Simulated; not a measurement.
Base system: TiB2 (space group P6/mmm, No. 191; a = 3.0249 Å, c = 3.2238 Å).

The other end (x = 1) is HfB2 (space group P6/mmm, No. 191): 9.88 Å³/atom, gap zero.

The values are results of r2SCAN, PAW, 500 eV (no SOC), earlier PAW set, not measurements.

It is then changed as follows: a fraction x = 0.5 of the Ti sites is given to Hf, ordered in a cell of 12 atoms (starting symmetry Cmcm) and fully relaxed.

Starting cell:

```yaml
crystal:
  lattice:
    - [-3.10372, 0.00000, 0.00000]
    - [0.00000, -5.37580, 3.30786]
    - [0.00000, 5.37580, 3.30786]
  atoms:
    - { symbol: Ti, position: [0.00000, 0.00000, 0.00000] }
    - { symbol: Hf, position: [0.50000, 0.75000, 0.25000] }
    - { symbol: Hf, position: [0.00000, 0.50000, 0.50000] }
    - { symbol: Ti, position: [0.50000, 0.25000, 0.75000] }
    - { symbol: B, position: [0.00000, 0.08333, 0.41667] }
    - { symbol: B, position: [0.50000, 0.83333, 0.66667] }
    - { symbol: B, position: [0.00000, 0.58333, 0.91667] }
    - { symbol: B, position: [0.50000, 0.33333, 0.16667] }
    - { symbol: B, position: [0.50000, 0.16667, 0.33333] }
    - { symbol: B, position: [0.00000, 0.91667, 0.58333] }
    - { symbol: B, position: [0.50000, 0.66667, 0.83333] }
    - { symbol: B, position: [0.00000, 0.41667, 0.08333] }
```

Question: How does this affect the deviation of the volume from the linear and mixing energy?

Answer: The deviation of the volume from the linear (Vegard-type) interpolation amounts to +0.4 %; the mixing energy amounts to +0.02 eV/atom (to 0.01 eV only: unlike meshes or grids).

Each cell is one ordered arrangement of few atoms, which overstates ordering effects compared with a random alloy. Stability against distortions was not tested. All final runs are without spin polarisation.
